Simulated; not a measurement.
```yaml
crystal:
  lattice:
    - [5.54192, 0.00000, -0.00961]
    - [0.00000, 10.77180, 0.00000]
    - [-0.00796, 0.00000, 5.31915]
  atoms:
    - { symbol: Sn, position: [0.54380, 0.37446, 0.29509] }
    - { symbol: Sn, position: [0.54380, 0.87446, 0.29509] }
    - { symbol: Ce, position: [0.99865, 0.37538, 0.79561] }
    - { symbol: Ce, position: [0.99865, 0.87538, 0.79561] }
    - { symbol: Ce, position: [0.49865, 0.12462, 0.79561] }
    - { symbol: Ce, position: [0.49865, 0.62462, 0.79561] }
    - { symbol: Sn, position: [0.04380, 0.12554, 0.29509] }
    - { symbol: Sn, position: [0.04380, 0.62554, 0.29509] }
    - { symbol: O, position: [0.80578, 0.51465, 0.09448] }
    - { symbol: O, position: [0.80578, 0.01465, 0.09448] }
    - { symbol: O, position: [0.67307, 0.47287, 0.59043] }
    - { symbol: O, position: [0.67307, 0.97287, 0.59043] }
    - { symbol: O, position: [0.17307, 0.02713, 0.59043] }
    - { symbol: O, position: [0.17307, 0.52713, 0.59043] }
    - { symbol: O, position: [0.30578, 0.98535, 0.09448] }
    - { symbol: O, position: [0.30578, 0.48535, 0.09448] }
    - { symbol: O, position: [0.30549, 0.26370, 0.49420] }
    - { symbol: O, position: [0.30549, 0.76370, 0.49420] }
    - { symbol: O, position: [0.17322, 0.22223, 0.99819] }
    - { symbol: O, position: [0.17322, 0.72223, 0.99819] }
    - { symbol: O, position: [0.67322, 0.27777, 0.99819] }
    - { symbol: O, position: [0.67322, 0.77777, 0.99819] }
    - { symbol: O, position: [0.80549, 0.23630, 0.49420] }
    - { symbol: O, position: [0.80549, 0.73630, 0.49420] }
```

Method: PBE (plane waves to 420 eV, PAW). Spin–orbit coupling is left out; the runs are not spin-polarised; cerium has no Hubbard term. Its k-point mesh 4×2×4, Fermi–Dirac width 0.01 eV.

### Question
Give the composition and order of this alloy cell, and its volume, bond lengths and gap.

### Answer
A 24-atom cell of (Ce,Sn)O2 started in the polar orthorhombic (Pca2_1) structure, site fractions Ce 0.500, Sn 0.500, short-range order -0.50 among the nearest mixed sites of the first mixed sublattice (0 is random, a negative value favours unlike neighbours), space group Pc at the end.
| Item | Result |
|---|---|
| volume per atom | 13.23 Å³ |
| Ce–O bonds (within 1.22 times the sum of covalent radii) | 2.401 Å on average, from 2.192 to 2.632 (32) |
| O–Sn bonds (within 1.22 times the sum of covalent radii) | 2.146 Å on average, from 2.024 to 2.353 (24) |
| check of the structure type | not passed: over a tenth of the atoms count other neighbours than the ideal type within 1.2 times their shortest bond (scaled by covalent radii), so no mixing enthalpy is given |
| PBE gap over the mesh and listed points off it | 1.70 eV |
